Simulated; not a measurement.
Functionals compared on the (111)A surface of zinc-blende InP, In-terminated, I on every top atom (bottom of the slab: 3 H on 4 bottom sites), in the program (plane waves, PAW). The structure was relaxed with PBE; the other rows are single points on it. Cutoff 420 eV (500 eV for r2SCAN).

Set-up: 39 atoms, 15.4 Å thick at the start with caps and adatoms; mesh 3x3x1; 0.025 eV smearing; dipole correction on; 8 atoms held, the rest relaxed; symmetry of the start imposed; spin-polarised, ending with about 0.3 μB a cell, a value that depends on the mesh; orders that need a larger cell were not tried, no spin-orbit, no U. The slab shows no gap on its mesh. It is one candidate, not shown to be the stable structure of the face. These notes are the PBE run's. r2SCAN: The program's check for a lower electronic state was not made.

| functional | work function of the top face (eV) | rough cost of the single point |
|---|---|---|
| PBE | 5.84 | – |
| r2SCAN | ? | around 15 core-minutes (rough) |

### Question
What belongs in the gaps?

### Answer

- r2SCAN, work function of the top face (eV): 6.13

The program is a first-principles code.
